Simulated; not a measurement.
The parent structure is CsSnBr$_{3}$ in the cubic perovskite structure (space group Pm-3m, No. 221; a = 5.764 Å). Axes: x, y, z lie along the cube axes.

Now apply this change: strain tensor (xx, yy, zz, yz, xz, xy) = (−0.10, −0.57, +0.27, +0.16, −1.20, −1.11) %; the atoms relax in the strained cell.

Levels (PAW): PBEsol (420 eV, no spin-orbit coupling); HSE06 (420 eV, no SOC); PBEsol+SOC (420 eV, noncollinear with spin-orbit coupling).

One geometry, relaxed with PBEsol, under each level:

Notes on the quantities. band gap:  the PBEsol+SOC value is uncertain, since the edge found is a saddle, as with inverted bands: spin-orbit coupling lowers the Sn p conduction states at R past the valence edge, and the true gap may be smaller and lie off R. Its closeness to the PBEsol gap doesn't mean that spin-orbit coupling has little effect.

| level | band gap | lowest conduction level above the VBM at special points | pressure |
|---|---|---|---|
| PBEsol | 0.14 eV | R 0.14 eV; U 0.75 eV; V 0.75 eV; Γ 1.86 eV | 0.10 GPa |
| HSE06 | 0.61 eV | R 0.61 eV; U 1.23 eV; V 1.23 eV; Γ 2.49 eV | – |
| PBEsol+SOC | 0.16 eV | R 0.16 eV; U 0.72 eV; V 0.72 eV; T 0.72 eV | 0.05 GPa |

The other levels were not relaxed again; they use the same geometry. HSE06 was sampled on its mesh, a few special points and the semilocal edge points, so its gap is an upper bound. Differences between runs with and without spin-orbit coupling are approximate. Relaxations keep the symmetry of their start, so a distortion to a lower symmetry or another phase is not found. Whether a small gap is open or closed can change with the level of theory. Labels are those of the standard path for the cell's own space group.
